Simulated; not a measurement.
Response to strain in GaN

Take GaN in the zinc blende structure (space group F-43m, No. 216; a = 4.498 Å) as the base. Axes: x, y, z lie along the cube axes.

Strains are applied to the cell and any free atomic positions relax.

Level of theory: r2SCAN (plane waves to 500 eV, PAW, spin-orbit coupling left out).

Candidates:
(a) uniaxial strain ε_zz = −1.00 %
(b) uniaxial strain ε_zz = −3.00 %
(c) uniaxial strain ε_zz = −0.50 %
(d) uniaxial strain ε_zz = −2.00 %

Notes on the quantities. energy relative to the base: free energy F.

**Question.** Order them by energy relative to the base, lowest first.

**Answer.** (c) uniaxial strain ε_zz = −0.50 % (+0.3 meV/atom), (a) uniaxial strain ε_zz = −1.00 % (+1.0 meV/atom), (d) uniaxial strain ε_zz = −2.00 % (+4.1 meV/atom), (b) uniaxial strain ε_zz = −3.00 % (+9.2 meV/atom)

Whether these cells are dynamically stable was not tested. This is not the structure that GaN has at room temperature and ambient pressure.

The program is an electronic-structure code.
